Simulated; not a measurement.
# How far PBE and PBEsol part for FeO, Fe → Cd

Consider FeO in the rock salt structure (space group Fm-3m, No. 225; a = 4.309 Å; ferromagnetic).

(Cell as relaxed with PBE.)

Levels (PAW): PBE (420 eV, scalar-relativistic without spin-orbit coupling); PBEsol (420 eV, spin-orbit coupling left out).

Each level relaxes its own structure.

```
base                      PBE   PBEsol
-------------------  --------  -------
volume per atom      10.00 Å³  9.57 Å³
lattice parameter a   4.309 Å  4.246 Å
band gap                 zero     zero
largest site moment   3.45 μB  3.42 μB
```

Now apply this change: full substitution Fe → Cd, then cell and atoms are relaxed.

```csv
quantity,PBE,PBEsol
shortest interatomic distance,2.384 Å,2.345 Å
band gap,zero,zero
```

PBE's shortest interatomic distance lies 0.039 Å above PBEsol's (1.6 %); the two agree on the band gap. Neither level is exact; PBEsol is the comparison here, not a measurement.

Whether these cells are dynamically stable was not tested. No Hubbard U is applied and the magnetic state is the run's own (FeO ferromagnetic); small cells can't hold the antiferromagnetic order that many such compounds have, so gaps and moments can be off. Spin-polarised in the final run: PBE base and PBEsol base; the other runs are not. In its common phase, real FeO is an antiferromagnetic insulator at low temperature. The zero or small gap of CdO can change with the level of theory.
